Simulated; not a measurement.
HfC: energy against strain

HfC (rock salt, Fm-3m, 12.579 Å³/atom at rest) under an equal strain ε in the (111) plane with the normal axis free, as in a coherent film. PBE in a plane-wave DFT program (PAW, default set), 420 eV, 21×21×21 Γ-centred mesh, Fermi-Dirac smearing 0.10 eV; ions are relaxed within the symmetry of each cell.

Here s stands for strain and y for E less E0.

```
strain (%)  E less E0 (meV/atom)
----------  --------------------
-2.50                          ?
-1.25                       6.55
-0.83                       2.86
-0.42                       0.72
0.00                        0.00
0.42                        0.71
0.83                        2.77
1.25                        6.23
```

Taking a parabola for y over the 7 complete rows: Least squares gives y = -0.004 - 0.0986·s + 4.0922·s². Residuals (row less fit): 0.037, -0.037, -0.039, 0.004, 0.034, 0.037, -0.037; standard error 0.045 (degrees of freedom: 4). Twice the quadratic coefficient over the volume, 2 × 4.0922 meV × 10⁴ × 0.1602 / 12.579 Å³, is twice the biaxial elastic modulus of this plane = 1042 ± 7 GPa.

Task: Estimate the missing y (s = -2.50); what did the run itself give?

Result: y = -0.004 - 0.0986 × (-2.50) + 4.0922 × (-2.50)² = 25.819 meV/atom. The calculation gives 26.89 meV/atom, 1.071 meV/atom above the prediction (4.0 % of the range of y in the table). The row lies outside the fitted rows, so this is an extrapolation. From the scatter of the fitted rows alone, a prediction at this place has a standard error of 0.172 meV/atom, so the miss is 6.2 times that.

One order more, fitted to all 13 runs of the series, follows each within 0.01, so the miss is the next term of a smooth law. In a metal these values are sensitive to mesh and smearing; energies are taken to zero smearing, stresses follow the free energy. Rows are the converged runs of the series near zero and its far end; series whose fitted rows scatter by over a few per cent of the range, as at a crossing or softening among them, aren't shown in this form. Most that stay on the fit to the last digits aren't either.
